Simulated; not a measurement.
Step 2 of the relaxation of C on the Zr site in monoclinic ZrO2, charge 0: positions (Å) and forces (eV/Å). Computed with PBE, PAW (plane waves to 420 eV). 2×2×2 shifted k-points, no spin polarisation. The relaxation began from host sites, with small random moves.

```
96
Lattice="10.3787 0.0000 -0.0063 0.0000 10.4835 0.0000 -1.8006 0.0000 10.6059" Properties=species:S:1:pos:R:3:forces:R:3 pbc="T T T"
C      1.0336     0.2040     1.1033   -3.8270    0.6155   -0.9087
Zr     0.8375     2.3242     3.7012    0.4523    0.1040    0.6322
Zr     3.4732     2.7918     1.5215   -0.3100   -0.2259    0.4092
Zr     3.0522     5.0135     4.1816    0.0386   -0.2777   -0.3116
O     -0.4283     0.8913     4.5169    0.1309    0.1113   -0.0837
O      0.0756     1.6700     1.8020    1.6026   -2.2367   -0.9382
O      1.4831     3.8693     5.1464   -0.0450    0.0012    0.1452
O      1.9203     3.9729     2.5078   -0.0989   -0.1491   -0.1032
O      2.4085     1.2417     2.8164    0.2542    1.1405    0.5705
O      2.7477     1.2551     0.1372    0.3379    0.6084    0.3907
O      4.2546     3.5050     3.4149    0.1796    0.0819    0.2865
O      4.6835     4.2892     0.7994    0.4939    0.4176   -0.2383
Zr     0.3362     0.2281     6.4219    0.0396    0.0346    0.1222
Zr    -0.1345     2.3828     9.1221    0.5202    0.1063   -0.3385
Zr     2.5995     2.8568     6.8387    0.0042   -0.1878   -0.0877
Zr     2.1367     5.0246     9.4808    0.1066    0.0152    0.2211
O     -1.2767     0.8690     9.8480   -0.2890   -0.5562    1.1236
O     -0.8974     1.6907     7.1998   -0.0874    0.0671    0.1004
O      0.5742     3.9005    10.4857   -0.2839   -0.3758   -0.3137
O      1.0186     3.9556     7.8194   -0.1084    0.1900   -0.0011
O      1.4512     1.2878     8.1177    0.1328    0.1005    0.0802
O      1.9602     1.3159     5.4583   -0.3620    0.1480    0.0807
O      3.3578     3.5380     8.7518    0.0871   -0.0106   -0.0505
O      3.8293     4.3248     6.0874   -0.0005    0.0683    0.0511
Zr     1.2443     5.4708     1.1019    0.2389   -0.0343    0.2705
Zr     0.8476     7.6737     3.7471   -0.2854   -0.6020    0.3533
Zr     3.4761     8.1676     1.4913   -0.3352   -0.2206   -0.0855
Zr     3.0455    10.2749     4.2039   -0.0155    0.5642   -0.2674
O     -0.3771     6.1479     4.4640   -0.0928   -0.1262    0.0394
O      0.0201     6.9571     1.8583    0.0296    0.2552   -0.1398
O      1.4761     9.1380     5.1913   -0.1263   -0.1229   -0.2672
O      1.8759     9.3281     2.4804   -0.1976   -0.2204   -0.3903
O      2.3801     6.5121     2.7633   -0.1963    0.4209    0.0336
O      2.8314     6.5963     0.1386   -0.1831   -0.1014   -0.2343
O      4.2308     8.7597     3.4546   -0.3482    0.1027   -0.1851
O      4.7414     9.5718     0.7901    0.0421    0.0207   -0.0091
Zr     0.3684     5.4494     6.3951    0.0467    0.2123   -0.0941
Zr    -0.1433     7.6397     9.0653    0.4888    0.0836    0.1128
Zr     2.6110     8.0939     6.8508   -0.0337    0.1065    0.0768
Zr     2.0977    10.2482     9.5139   -0.2882    0.0562   -0.0107
O     -1.3523     6.1467     9.8195    0.1258    0.0568   -0.0805
O     -0.8591     6.9316     7.1223   -0.2402    0.1552    0.1246
O      0.5224     9.1301    10.4384    0.5430   -0.6924   -0.0433
O      1.0187     9.2214     7.8250   -0.0650   -0.1028   -0.1348
O      1.4692     6.5240     8.0731    0.0737   -0.1152    0.0629
O      1.9486     6.5965     5.4199    0.0403   -0.0732    0.0168
O      3.3687     8.7878     8.7618    0.2075   -0.2036   -0.0402
O      3.8183     9.5830     6.1103    0.1461   -0.1099    0.1481
Zr     6.4598     0.2356     1.1247   -0.5241   -0.0698   -0.2567
Zr     5.9853     2.3810     3.7557   -0.2191    0.3235    0.1669
Zr     8.6938     2.8071     1.4799   -0.3527    0.7724    0.3120
Zr     8.2800     5.0000     4.1517   -0.0745   -0.0861   -0.1242
O      4.7622     0.9124     4.5245    0.2551    0.0358   -0.0620
O      5.2251     1.6876     1.8631    0.0612   -0.0458   -0.0918
O      6.6799     3.9001     5.1407   -0.0500   -0.0722    0.0866
O      7.1321     3.9498     2.4877   -0.0132    0.0243   -0.0141
O      7.5824     1.2772     2.7937    0.1308   -0.1109   -0.3791
O      8.0084     1.3193     0.0755    0.1922    0.5375    0.6265
O      9.4872     3.4740     3.3613    0.0514   -0.0539    0.0125
O      9.9014     4.3270     0.7858   -0.0866   -0.1875   -0.0546
Zr     5.5409     0.2244     6.4249   -0.0029   -0.0248    0.0979
Zr     5.0576     2.3902     9.0779   -0.0758   -0.1298   -0.3628
Zr     7.7890     2.8643     6.8414   -0.0951   -0.2173   -0.1863
Zr     7.3130     5.0136     9.4916   -0.0625    0.2109    0.0355
O      3.8609     0.9003     9.8287   -0.1282    0.2086   -0.0411
O      4.3208     1.7123     7.1604    0.0212    0.0681    0.1863
O      5.7200     3.9238    10.4671    0.1921   -0.4072   -0.0246
O      6.1934     3.9702     7.8142    0.0443    0.0459   -0.0592
O      6.6874     1.2811     8.1108   -0.0842    0.1470   -0.1615
O      7.1183     1.3452     5.4475    0.0273   -0.0246   -0.0942
O      8.5183     3.5217     8.7650    0.2098   -0.0835    0.0112
O      9.0306     4.3143     6.0641    0.0525   -0.0048   -0.0091
Zr     6.4044     5.4801     1.1064   -0.1597   -0.0138    0.2326
Zr     5.9673     7.6466     3.7423    0.0149   -0.4785    0.0618
Zr     8.7363     8.1173     1.5762   -0.5539   -0.7703   -0.0408
Zr     8.2409    10.2437     4.1788   -0.0982    0.2247    0.5844
O      4.7719     6.1381     4.4858    0.0261    0.0830    0.0970
O      5.1674     6.9631     1.8376    0.3372   -0.0438    0.0896
O      6.6448     9.1280     5.1798    0.0477   -0.0533   -0.1699
O      7.0708     9.2139     2.5299    0.3734   -0.0941   -0.0172
O      7.5726     6.5143     2.7663   -0.1237    0.1702    0.0105
O      8.0080     6.6098     0.1653    0.0237    0.0528   -0.2686
O      9.4519     8.7466     3.4790   -0.0522    0.0492   -0.2605
O      9.9096     9.6977     0.8377    2.4171    1.3739    0.6657
Zr     5.5355     5.4741     6.4103    0.0213    0.0003   -0.2134
Zr     5.0925     7.6622     9.0829   -0.0960   -0.0468   -0.1612
Zr     7.7997     8.0641     6.8238   -0.1751    0.1811   -0.0631
Zr     7.3740    10.2889     9.4978   -0.3632   -0.1519   -0.8451
O      3.8507     6.1764     9.8102    0.0359   -0.1585    0.0201
O      4.3352     6.9653     7.1631   -0.0962    0.0033   -0.0279
O      5.8151     9.1659    10.4885    0.3178   -0.0941    0.2696
O      6.2447     9.2212     7.8322   -0.3391   -0.0710   -0.0560
O      6.6529     6.5269     8.0858    0.1898   -0.1051    0.0179
O      7.1309     6.5604     5.3966    0.0127    0.1883    0.2155
O      8.5375     8.7619     8.7343    0.2259   -0.1162    0.1971
O      8.9995     9.5773     6.1016   -0.0010   -0.0846   -0.0452
```

The cell's energy here lies 9.80 eV above the relaxed end, reached after 16 steps.
